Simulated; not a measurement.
## PbTiO3: response to strain

Consider PbTiO3 (space group P4mm, No. 99).

```
CELL_PARAMETERS angstrom
      3.84192     0.00000     0.00000
      0.00000     3.84192     0.00000
      0.00000     0.00000     4.48707
ATOMIC_POSITIONS crystal
  Ti 0.50000 0.50000 0.47506
  Pb 0.00000 0.00000 0.02361
  O  0.50000 0.50000 0.86311
  O  0.50000 0.00000 0.37211
  O  0.00000 0.50000 0.37211
```

Cartesian axes are those of the cell as printed.

Strains are applied to the cell and any free atomic positions relax; under biaxial strain the out-of-plane vector relaxes too; under stress the whole cell relaxes.

The values are results of r2SCAN, PAW, 500 eV (spin-orbit coupling left out), not measurements.

Notes on the quantities. energy relative to the base: free energy F.

| case | energy relative to the base | volume per atom | band gap | smallest direct gap | largest internal atomic displacement |
|---|---|---|---|---|---|
| base | 0 meV/atom | 13.25 Å³ | 2.15 eV | 3.16 eV | – |
| biaxial strain +1.67 %, plane normal [001], relaxed out of plane | – | 13.02 Å³ | 2.11 eV | 2.70 eV | – |
| isotropic strain −5.06 % | +129 meV/atom | 11.34 Å³ | 1.73 eV | 2.94 eV | 0.156 Å |
| isotropic strain +2.31 % | +19 meV/atom | 14.19 Å³ | 2.26 eV | 3.17 eV | 0.088 Å |
| isotropic strain +5.26 % | +84 meV/atom | 15.45 Å³ | 2.34 eV | 3.12 eV | 0.210 Å |
| isotropic strain +5.83 % | +101 meV/atom | 15.70 Å³ | 2.35 eV | 3.11 eV | 0.233 Å |
| uniaxial strain ε_yy = −1.13 % | +1.2 meV/atom | 13.10 Å³ | 2.12 eV | 3.19 eV | 0.011 Å |
| tensor shear ε_xz = −2.40 % | +4.9 meV/atom | 13.24 Å³ | 2.18 eV | 3.17 eV | 0.074 Å |
| uniaxial stress, 5 GPa tension along z | +28 meV/atom | 14.56 Å³ | 2.49 eV | 3.09 eV | – |

Spin-orbit coupling, missing from the scalar runs, can matter with Pb. Stability under load was not tested beyond the relaxation. All final runs are without spin polarisation. Under uniaxial stress, 5 GPa tension along z the cell changed shape so far that it is another structure.
